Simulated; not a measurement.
Gap of wurtzite GaAs, (11-20) cell, strained to CdS (GaAs held in this type, which need not be the stable form; held in plane at the lattice of CdS), on one geometry relaxed at PBE.

Methods: r2SCAN (plane waves to 500 eV, PAW); HSE06 (plane waves to 420 eV, PAW). Geometries and values that name no level are of the first. Scalar-relativistic, without spin–orbit coupling. Its k-point mesh 4×5×8, Fermi–Dirac width 0.01 eV. HSE06 ran on meshes of its own (3×3×5); its edges and gaps are taken over the mesh and over extra points off it, mostly where PBE has its edges.

| level | gap (eV) |
|---|---|
| r2SCAN | (withheld) |
| HSE06 | 0.42 |

What belongs in the gaps?


- r2SCAN, gap (eV): 0.08
